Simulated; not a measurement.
CsSnBr3: alloy series

Consider CsSnBr3 in the cubic perovskite structure (space group Pm-3m, No. 221; a = 5.896 Å).

The other end (x = 1) is LiSnBr3 in the cubic perovskite structure (space group Pm-3m, No. 221; a hypothetical phase, not in the database extracts checked): 39.44 Å³/atom, gap 0.50 eV; this end may not be an ambient phase.

Li replaces a fraction x of Cs; each row is one arrangement (x, atoms in the cell, starting space group or random), fully relaxed.

Level of theory: PBE/PAW, spin-orbit coupling left out, earlier PAW set.

Notes on the quantities. gap character: in this cell's own zone, which can be folded.

```json
[
 {"variant": "base", "volume per atom": "41.00 Å³", "band gap": "0.65 eV", "gap character": "–"},
 {"variant": "x(Li) = 0.5, 10 atoms, P4/mmm (arrangement A)", "volume per atom": "40.13 Å³", "band gap": "0.64 eV", "gap character": "direct at M"},
 {"variant": "x(Li) = 0.5, 10 atoms, Fm-3m", "volume per atom": "40.22 Å³", "band gap": "0.58 eV", "gap character": "direct at Γ"},
 {"variant": "x(Li) = 0.5, 10 atoms, P4/mmm (arrangement B)", "volume per atom": "40.16 Å³", "band gap": "0.59 eV", "gap character": "direct at Z"}
]
```

These are small ordered cells, not random alloys; other orderings at the same x differ. Stability against distortions was not tested. Many cubic perovskites are stable only at high temperature; tilts and polar distortions were not tested. Labels are those of the standard path for the cell's own space group.
